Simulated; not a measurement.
Start from BP in the zinc blende structure (space group F-43m, No. 216; a = 4.4905 Å). Axes: x, y, z lie along the cube axes.

Structures relaxed with LDA (PAW, no spin-orbit coupling).

Base:

Simulated powder pattern, Cu Kα1, λ = 1.54056 Å (kinematic, ideal powder, no thermal factors, no anomalous dispersion; the 14 strongest lines at most, above 2 %, up to 2θ = 90°):

```tsv
2θ (°)	I/Imax (%)	hkl
34.57	100	(111)
40.13	25	(200)
58.05	42	(220)
69.35	35	(311)
72.91	5.8	(222)
86.65	7.2	(400)
```

Modification: uniaxial strain ε_zz = −3.00 %, all other strain components held at zero; the atoms relax in the strained cell.

### Question
Where do the lines fall after the change?

### Answer

Simulated powder pattern, Cu Kα1, λ = 1.54056 Å (kinematic, ideal powder, no thermal factors, no anomalous dispersion; the 14 strongest lines at most, above 2 %, up to 2θ = 90°):

| 2θ (°) | I/Imax (%) | hkl |
|---|---|---|
| 34.94 | 100 | (111) |
| 40.13 | 17 | (200) |
| 41.43 | 7.8 | (020) |
| 58.05 | 15 | (202) |
| 59.04 | 28 | (220) |
| 69.58 | 24 | (311) |
| 71.37 | 11 | (131) |
| 73.80 | 5.8 | (222) |
| 86.65 | 4.9 | (400) |

The indices refer to the base's conventional cell, but are written in the order x, z, y, so that the middle index belongs to the strained axis z; one index is shown for lines that coincide. The space group is now I-4m2 (No. 119).

Whether these cells are dynamically stable was not tested.
